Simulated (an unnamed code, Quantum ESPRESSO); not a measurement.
An unnamed-code input for a self-consistent single point of Sr4As2O (I4/mmm, 7 atoms in the cell) (DFT, LDA (PW92), plane waves, PAW files made with PBE):

Unnamed-code input:
```yaml
crystal:
  lattice:
    - [-2.435919, 2.435919, 8.198141]
    - [2.435919, -2.435919, 8.198141]
    - [2.435919, 2.435919, -8.198141]
  atoms:
    - { symbol: Sr, position: [0.673310, 0.673310, 0.000000] }
    - { symbol: Sr, position: [0.326690, 0.326690, 0.000000] }
    - { symbol: Sr, position: [0.500000, 0.000000, 0.500000] }
    - { symbol: Sr, position: [0.000000, 0.500000, 0.500000] }
    - { symbol: As, position: [0.864170, 0.864170, 0.000000] }
    - { symbol: As, position: [0.135830, 0.135830, 0.000000] }
    - { symbol: O, position: [0.500000, 0.500000, 0.000000] }
kpoints:
  mp_grid: { grid: [4, 4, 4] }
hamiltonian:
  xc: lda
  pseudopotentials: { paw: { folder: ./paw }, kind: paw }
scf:
  occupations: { method: fixed }
output:
  forces: true
  eigenvalues: true
  stress: true
```

Task: Give the Quantum ESPRESSO input for the same structure, mesh, smearing and functional.

Result: This is the input that was run; spellings and numerical settings could be chosen otherwise.

```fortran
&CONTROL
    calculation = 'scf',
    prefix = 'Sr4As2O',
    outdir = './out',
    pseudo_dir = './',
    tprnfor = .true.,
    tstress = .true.,
/
&SYSTEM
    ibrav = 7,
    celldm(1) = 9.2064395435,
    celldm(3) = 3.365522827319,
    nat = 7,
    ntyp = 3,
    ecutwfc = 40,
    ecutrho = 200,
    occupations = 'fixed',
    nbnd = 32,
/
&ELECTRONS
    conv_thr = 1e-10,
/
ATOMIC_SPECIES
Sr    87.6200  sr_lda_v1.uspp.F.UPF
As    74.9216  as_lda_v1.uspp.F.UPF
O     15.9990  o_lda_v1.2.uspp.F.UPF
ATOMIC_POSITIONS {crystal}
Sr    0.0000000000    0.6733100000    0.6733100000
Sr    0.0000000000    0.3266900000    0.3266900000
Sr   -0.5000000000    0.0000000000    0.5000000000
Sr   -0.5000000000    0.5000000000    0.0000000000
As    0.0000000000    0.8641700000    0.8641700000
As    0.0000000000    0.1358300000    0.1358300000
O     0.0000000000    0.5000000000    0.5000000000
K_POINTS {automatic}
4 4 4  0 0 0
```

Basis settings and potentials, where a program has them, do not carry over. This input uses DFT, LDA (PZ), plane waves, GBRV 1.5 ultrasoft (LDA) pseudopotentials. LDA parametrisations can differ slightly between programs.

The starting cell comes from a database of computed structures (which also holds hypothetical and non-ambient phases and stackings), without a prior relaxation at this level. Its lattice was rescaled by a random factor within 2.5 % of one.
